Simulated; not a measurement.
The structure below was relaxed with r2SCAN (PAW, scalar-relativistic without spin-orbit coupling), at pressure 18 GPa.

Space group Fm-3m (No. 225); a = b = c = 4.3384 Å, α = β = γ = 90.00°

```
atom  site  symmetry       x       y       z
----  ----  --------  ------  ------  ------
N       4a      m-3m  0.0000  0.0000  0.0000
Nb      4b      m-3m  0.5000  0.5000  0.5000
```

Write out a cell with all atoms.


```xyz
8
Lattice="4.3384 0.0000 0.0000 0.0000 4.3384 0.0000 0.0000 0.0000 4.3384" Properties=species:S:1:pos:R:3 pbc="T T T"
N      0.0000     0.0000     0.0000
Nb     2.1692     0.0000     0.0000
N      0.0000     2.1692     2.1692
Nb     2.1692     2.1692     2.1692
N      2.1692     0.0000     2.1692
Nb     0.0000     0.0000     2.1692
N      2.1692     2.1692     0.0000
Nb     0.0000     2.1692     0.0000
```
This is the conventional cell.

Load acts through the strain it causes; cell and atoms are relaxed under it. No phonon test of stability was made. Competing high-pressure phases were not computed. All final runs are without spin polarisation. The cell was made from NbN in the rock salt structure (space group Fm-3m, No. 225) by this change: pressure 18 GPa.
